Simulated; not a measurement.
# A computed series for GaN: pressure series

Consider GaN in the rock salt structure (space group Fm-3m, No. 225; a = 4.219 Å; a model cell).

Cell and atoms are relaxed at each pressure.

Levels (PAW): PBEsol (420 eV, without spin-orbit coupling); HSE06 (420 eV, no SOC).

Band gaps by level, all at the geometries relaxed with PBEsol:

| case | PBEsol | HSE06 |
|---|---|---|
| base | 0.54 eV | 1.89 eV |
| pressure −2 GPa | 0.49 eV | ? |
| pressure −1 GPa | 0.51 eV | 1.85 eV |
| pressure 0.3 GPa | 0.55 eV | 1.90 eV |
| pressure 0.7 GPa | 0.56 eV | ? |
| pressure 3 GPa | 0.62 eV | ? |
| pressure 5 GPa | 0.67 eV | 2.04 eV |
| pressure 7.5 GPa | 0.73 eV | 2.12 eV |

What belongs in the blanks?


- pressure −2 GPa, HSE06: 1.82 eV
- pressure 0.7 GPa, HSE06: 1.91 eV
- pressure 3 GPa, HSE06: 1.98 eV

Single points use the geometry relaxed with PBEsol. HSE06 gaps are upper bounds (no full band path). Load acts through the strain it causes; cell and atoms are relaxed under it. No phonon test of stability was made. Competing high-pressure phases were not computed. The base started in Pnma and relaxed to Fm-3m at this level. This is not the structure that GaN has at room temperature and ambient pressure.
